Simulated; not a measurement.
The reference is ZrS2 in the CdI2 type structure (space group P-3m1, No. 164; a = 3.5781 Å, c = 5.5398 Å; layered, stacked along the Cartesian z axis).

Levels (PAW): PBEsol-D3(BJ) (420 eV, spin-orbit coupling left out); HSE06 (420 eV, no spin-orbit coupling).

Its gap is 0.29 eV with PBEsol-D3(BJ) and 1.09 eV with HSE06.

It is then changed as follows: full substitution S → O; the structure is relaxed again.

With PBEsol-D3(BJ) the gap becomes 3.92 eV.

Q: If the HSE06 correction stayed the same, what would the HSE06 gap be, and what does the HSE06 run give?

A: A rigid correction of +0.80 eV gives 4.72 eV. The HSE06 run gives 5.58 eV, so the correction itself changes by +0.86 eV.

Single points use the geometry relaxed with PBEsol-D3(BJ). HSE06 was sampled on its mesh, a few special points and the semilocal edge points, so its gap is an upper bound. No phonon test of stability was made. As relaxed here, ZrO2 is a hypothetical phase, not in the database extracts checked. A zero or small gap of ZrS2 can be the functional's error rather than a property of the material.
